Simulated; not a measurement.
LiCl, response to strain

Base system: LiCl in the rock salt structure (space group Fm-3m, No. 225; a = 5.0642 Å).

Strains are applied to the cell and any free atomic positions relax.

Method: PBEsol, PAW, cutoff 420 eV, spin-orbit coupling left out.

The top valence band is nearly flat around Γ. In the base cell its maximum lies on the line K–Γ, only 4 meV above the level at Γ, so "direct at Γ" holds there only to within a few meV.

```csv
change,shortest interatomic distance,gap character,band gap
base,2.532 Å,direct at Γ,6.35 eV
isotropic strain −3.00 %,2.456 Å,"indirect, K–Γ (78 % along) → L",6.65 eV
isotropic strain −2.50 %,2.469 Å,"indirect, Γ → L",6.64 eV
isotropic strain −1.50 %,2.494 Å,–,6.61 eV
isotropic strain −0.50 %,2.519 Å,direct at Γ,6.44 eV
isotropic strain +0.50 %,2.545 Å,direct at Γ,6.26 eV
isotropic strain +1.50 %,2.570 Å,direct at Γ,6.09 eV
isotropic strain +2.00 %,2.583 Å,direct at Γ,6.01 eV
isotropic strain +2.50 %,2.595 Å,direct at Γ,5.93 eV
isotropic strain +3.00 %,2.608 Å,direct at Γ,5.85 eV
```

Whether these cells are dynamically stable was not tested.
